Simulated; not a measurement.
Ti on the 1x1 (111) surface of fcc Ni, ferromagnetic, one in a 2x2 cell, started at the site 'hollow Ni-Ni-Ni over Ni at depth 2.0 Å'

Method: PBE (plane waves to 420 eV, PAW).

Set-up: 17 atoms, 6.0 Å thick at the start under the adsorbate (thin: gaps and levels are the slab's own); mesh 7x7x1; 0.1 eV smearing; dipole correction on; 8 atoms held, the rest relaxed; held to the start's symmetry, so lower structures may exist; spin-polarised, no spin-orbit, no U, no dispersion correction. At the end it is bonded to 3 Ni. In PBE it is, or lies within 0.03 eV of, the lowest of the starts that converged.

```yaml
adsorption energy against an atom of hcp Ti: -3.0 kJ/mol
work_function_of_the_top_face: 2.55 eV
change_of_the_work_function: -2.52 eV
change_of_the_step_from_the_bottom_to_the_top_vacuum_level_against_the_clean_slab: -2.51 eV
energy_released_by_relaxation: 2.05 eV
height of the binding atom over the mean of the host atoms within 0.3 Å of the top one: 157.7 pm
magnetic_moment_of_the_cell: 7.83 μB
nearest_host_atoms_of_the_binding_atom: Ni at 2.19 Å, Ni at 2.19 Å, Ni at 2.19 Å
largest_move_of_a_host_atom: 0.19 Å
cost: about 40 core-minutes (a rough figure)
```

A negative adsorption energy means that the adsorbate is more stable on the surface than in its reference.
